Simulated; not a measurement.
Take BN in the zinc blende structure (space group F-43m, No. 216) as the base.

```
CELL_PARAMETERS angstrom
      0.00000     1.81236     1.81236
      1.81236     0.00000     1.81236
      1.81236     1.81236     0.00000
ATOMIC_POSITIONS crystal
  N  0.75000 0.75000 0.75000
  B  0.00000 0.00000 0.00000
```

Cartesian axes are those of the cell as printed.

Calculations: PBE, PAW, 420 eV (spin-orbit coupling left out).

Modification: the cell is stretched by 5.86 % along z with no lateral relaxation; the atoms relax in the strained cell.

Predict the stress tensor and what it implies for the stiffness.

Stress of the strained cell less that of the base (GPa, compression positive):
```
  -7.21    0.00    0.00
   0.00   -7.21    0.00
   0.00    0.00  -42.63
```

Then −Δσ_ii/ε with ε = 0.0586 gives secant stiffness values (nonlinear terms included at this strain): C33 ≈ 727 GPa, C13 ≈ 123 GPa and C23 ≈ 123 GPa.

As a check, the harmonic strain energy −½ V₀ Δσ:ε is 46 meV/atom; the computed energy rise is 47 meV/atom.

Stability against distortions was not tested.
